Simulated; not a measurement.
Unnamed-code run on ReTc (P-6m2, 2 atoms in the cell): self-consistent single point.

Level of theory: PBEsol with spin-orbit coupling, PAW files (plane waves; the unnamed code).

```xyz
2
Lattice="2.7493 0.0000 0.0000 -1.3746 2.3810 0.0000 0.0000 0.0000 4.4403" Properties=species:S:1:pos:R:3 pbc="T T T"
Tc     1.3747     0.7937     0.0000
Re     0.0000     0.0000     2.2201
```

Reference input (self-consistent single point, DFT, PBEsol, plane waves, PAW files): kpoints.mp_grid.grid = 11 11 6; hamiltonian.xc = pbesol; hamiltonian.pseudopotentials = {kind: paw} (the program's default PAW files); scf.occupations.method = gaussian; scf.occupations.width = 0.2 eV. This run's input differs from it in these lines:

Unnamed-code input:
```diff
@@ -12,3 +12,6 @@
   xc: pbesol
-  pseudopotentials: { paw: { folder: ./paw }, kind: paw }
+  pseudopotentials: { paw: { folder: ./paw }, kind: paw_fr }
+magnetization:
+  noncollinear: true
+  spin_orbit: true
 scf:
```

Output (repeated stretches shortened):

```
SCF iter   1: F=—  HF=-16103.667510 eV  |F-HF|=—  |Δ(HF+E_count)|=         —  Δρ=8.04e-2  dr2=3.84e0  dr2_m=0.00e0 (ungated)  ethr=3.10e-3  |M|=0.00e0 ∫|m|=0.00e0 μB  |m|>n=0.0e0 m-floor=0.0e0 τ_xc=0.0e0  β_m=0.30  ⟨swp⟩=6.7  Hψ=11040  notcnv=0
all-band conjugate gradients solve this SCF's bands
preconditioner: auto → none
   [... lines left out ...]
SCF iter   8: F=—  HF=-16102.945528 eV  |F-HF|=—  |Δ(HF+E_count)|=   2.05e-7  Δρ=2.33e-5  dr2=2.43e-7  dr2_m=0.00e0 (ungated)  ethr=3.64e-8  |M|=0.00e0 ∫|m|=0.00e0 μB  |m|>n=0.0e0 m-floor=0.0e0 τ_xc=0.0e0  β_m=0.75  ⟨swp⟩=1.7  Hψ=2627  notcnv=0  defer=120
SCF iter   9: F=-16102.945528 eV  HF=-16102.945528 eV  |F-HF|=1.06e-9  |Δ(HF+E_count)|=   1.54e-8  Δρ=2.29e-6  dr2=1.36e-9  dr2_m=0.00e0 (ungated)  ethr=3.33e-10  |M|=0.00e0 ∫|m|=0.00e0 μB  |m|>n=0.0e0 m-floor=0.0e0 τ_xc=0.0e0  ⟨swp⟩=8.6  Hψ=9122  notcnv=0
SCF 1 converged in 9 iterations: F = -16102.945528 eV  dr2 = 1.36e-9
Magnetization: |M| = 0.0000 μB,  M = (+0.0000, +0.0000, +0.0000) μB
Absolute magnetization: 0.0000 μB (∫|m|)
  site 0: m = (+0.0000, +0.0000, +0.0000) μB, |m| = 0.0000 μB  (R = 1.13 Å)
  site 1: m = (+0.0000, +0.0000, +0.0000) μB, |m| = 0.0000 μB  (R = 1.13 Å)
Free energy (F): -16102.945528 eV
Internal energy: -16102.910799 eV  (E = F + TS)
E sigma→0 (E₀):  -16102.928163 eV
Entropy (-TS):   -0.034729 eV (-17.364 meV/atom)
Fermi energy:    23.056631 eV
--- Forces (eV/Å), atoms counted from 1 ---
  atom   1  Tc     0.00000000     0.00000000     0.00000000
  atom   2  Re     0.00000000     0.00000000     0.00000000
--- Stress (GPa, compression-positive) ---
       -5.042123      -0.000000       0.000000
       -0.000000      -5.042123       0.000000
        0.000000       0.000000      -6.668737
  P = ⅓ Tr σ = -5.5843 GPa (-55.843 kbar)
  The stress holds the Pulay correction. Without it, at fixed plane waves, as pw.x and ABINIT print it: P = -5.6817 GPa
```

The run converged in 9 iterations. Against the reference run the pressure goes from -5.99 to -5.58 GPa.

The starting cell comes from a database of computed structures (which also holds hypothetical and non-ambient phases and stackings), without a prior relaxation at this level. With a pressure of about -6 GPa the cell is away from its equilibrium volume at this level. The unnamed code's pressure includes its estimate of the finite-basis (Pulay) stress.
